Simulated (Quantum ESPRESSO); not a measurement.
Input and output of a self-consistent single point for AlSi3O8 (P-1, 24 atoms in the cell) (Quantum ESPRESSO).

Computed with PBEsol-D3(BJ) with three-body term, GBRV 1.5 ultrasoft (PBESOL) pseudopotentials (plane waves; Quantum ESPRESSO 7.5).

```
AlSi3O8
1.0
    7.31604     0.00000     0.00000
   -3.46977     6.89468     0.00000
   -1.88838    -3.39601     6.74249
Al Si O
2 6 16
Direct
  0.23280   0.55244   0.78064
  0.76720   0.44756   0.21936
  0.61887   0.83626   0.65747
  0.38113   0.16374   0.34253
  0.95490   0.16832   0.34288
  0.04510   0.83168   0.65712
  0.45891   0.78254   0.23190
  0.54109   0.21746   0.76810
  0.08904   0.68189   0.74856
  0.91096   0.31811   0.25144
  0.35092   0.92856   0.25826
  0.64908   0.07144   0.74174
  0.48252   0.71536   0.41392
  0.51748   0.28464   0.58608
  0.05142   0.28901   0.58281
  0.94858   0.71099   0.41719
  0.86976   0.87798   0.72141
  0.13024   0.12202   0.27859
  0.30256   0.57288   0.01896
  0.69744   0.42712   0.98104
  0.47930   0.69326   0.75018
  0.52070   0.30674   0.24982
  0.71444   0.93485   0.25108
  0.28556   0.06515   0.74892
```

Reference input (self-consistent single point, DFT, PBEsol, plane waves, GBRV 1.5 ultrasoft (PBESOL) pseudopotentials): ecutwfc = 40 Ry; ecutrho = 200 Ry; occupations = smearing; smearing = fermi-dirac; degauss = 0.0036749 Ry; potentials = {Al: al_pbesol_v1.uspp.F.UPF, Si: si_pbesol_v1.uspp.F.UPF, O: o_pbesol_v1.2.uspp.F.UPF}; K_POINTS = automatic 3 3 3 0 0 0; conv_thr = 1e-11 Ry. This run's input differs from it in these lines:

```diff
@@ -17,2 +17,5 @@
    degauss = 0.0036749
+   vdw_corr = 'grimme-d3'
+   dftd3_version = 4
+   dftd3_threebody = .true.
 /
```

The program printed (abridged):

```
     Self-consistent Calculation

     iteration #  1     ecut=    40.00 Ry     beta= 0.70

     total energy              =    -586.44467158 Ry
     estimated scf accuracy    <       5.45474460 Ry

     iteration #  2     ecut=    40.00 Ry     beta= 0.70

     total energy              =    -587.72059850 Ry
     estimated scf accuracy    <       4.85342387 Ry

     iteration #  3     ecut=    40.00 Ry     beta= 0.70

     total energy              =    -588.63424829 Ry
     estimated scf accuracy    <       1.07147511 Ry

   [... 16 blocks of this kind left out ...]

     iteration # 20     ecut=    40.00 Ry     beta= 0.70

     total energy              =    -588.76541421 Ry
     estimated scf accuracy    <          1.2E-11 Ry

     iteration # 21     ecut=    40.00 Ry     beta= 0.70
     End of self-consistent calculation

     the Fermi energy is     1.1968 ev

!    total energy              =    -588.76541421 Ry
     estimated scf accuracy    <          1.8E-12 Ry
     smearing contrib. (-TS)   =      -0.01189159 Ry
     internal energy E=F+TS    =    -588.75352261 Ry

     DFT-D3 Dispersion         =      -0.16528751 Ry

     convergence has been achieved in  21 iterations

     Forces acting on atoms (cartesian axes, Ry/au):

     atom    1 type  1   force =    -0.00351320    0.00626558   -0.00579342
     atom    2 type  1   force =     0.00351320   -0.00626558    0.00579342
     atom    3 type  2   force =    -0.00258657    0.00193004   -0.00151235
     atom    4 type  2   force =     0.00258657   -0.00193004    0.00151235
     atom    5 type  2   force =    -0.00834018    0.00703774    0.00627110
   [... lines left out ...]

     Total force =     0.036862     Total SCF correction =     0.000002

          total   stress  (Ry/bohr**3)                   (kbar)     P=      -30.71
  -0.00019918   0.00000388  -0.00001129          -29.30        0.57       -1.66
   0.00000388  -0.00019708   0.00000155            0.57      -28.99        0.23
  -0.00001129   0.00000155  -0.00023001           -1.66        0.23      -33.84

   JOB DONE.
```

The run converged in 21 iterations. Against the reference run the pressure goes from -2.06 to -3.07 GPa and the largest force hardly changes (0.327 to 0.324 eV/Å).

The starting cell comes from a database of computed structures (which also holds hypothetical and non-ambient phases and stackings), without a prior relaxation at this level. With a pressure of about -3 GPa the cell is away from its equilibrium volume at this level. The run gives no clean gap (levels at the Fermi energy touch, overlap or are partly filled at this smearing), which alone does not show that the compound is a metal. The cell is an aluminosilicate framework without the cations (such as Na or K) that would balance its charge, so the O 2p bands hold holes. The run was not spin-polarised, and a magnetic state with localised holes, which may lie lower, was not tried.

Cost on one core of a shared machine: roughly 10 min.
